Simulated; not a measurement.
An input (PBEsol-D3(BJ), PAW, cutoff 420 eV, without spin-orbit coupling):

Input:
```yaml
crystal:
  lattice:
    - [3.2277979212, 0, 0]
    - [-1.6138989606, 2.795354998, 0]
    - [0, 0, 12.3469428751]
  atoms:
    - { symbol: Se, position: [0.3333333333, 0.6666666667, 0.114704601] }
    - { symbol: Mo, position: [0.6666666667, 0.3333333333, 0.25] }
    - { symbol: Se, position: [0.3333333333, 0.6666666667, 0.385295399] }
    - { symbol: Se, position: [0.6666666667, 0.3333333333, 0.614704601] }
    - { symbol: Mo, position: [0.3333333333, 0.6666666667, 0.75] }
    - { symbol: Se, position: [0.6666666667, 0.3333333333, 0.885295399] }
basis: { ecutwfc: 420, ecutrho_ratio: 4, xc_grid: 2, fft_grid_basis: typed }
kpoints: { mp_grid: { grid: [12, 12, 3] } }
hamiltonian:
  xc: pbesol
  dispersion: d3bj
  pseudopotentials: { kind: paw }
scf: { occupations: { method: fermi_dirac, width: 0.05 }, convergence: { dr2_threshold: 0.0000000006 } }
output: { forces: true, stress: true }
checkpoint: { write: state.ck, write_every: 1000 }
```

Question: Which set-up lines will the program print for symmetry, k-points, plane waves at Γ and bands?

Answer: Space group P63/mmc (ITA 194) with 24 operations, k-points 38 of 432, 2225 plane waves at Γ, 52 bands.

No symmetry-breaking start was tried, so stability is untested.
